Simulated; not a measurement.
The parent structure is Cs$_{2}$NaBiF$_{6}$ (space group Fm-3m, No. 225; a = 9.3522 Å).

Calculations: unnamed code, PBE, PAW, cutoff 420 eV, no spin-orbit coupling.

Base values:

- Band gap: 5.03 eV
- Lattice parameter a: 9.352 Å
- Gap character: indirect, W → Γ–L (50 % along)

It is then changed as follows: a hydrostatic pressure of 5 GPa.

**Question.** What does the calculation give for the band gap, lattice parameter a and gap character after the change?

**Answer.** The band gap rises by 0.02 eV (5.03 eV → 5.05 eV); the lattice parameter a drops by 0.374 Å, from 9.352 Å to 8.978 Å; the gap character changes from indirect, W → Γ–L (50 % along) to indirect, W → Γ.

With Bi present, leaving out spin-orbit coupling can change the band edges. Load acts through the strain it causes; cell and atoms are relaxed under it. Whether these cells are dynamically stable was not tested. Competing high-pressure phases were not computed.
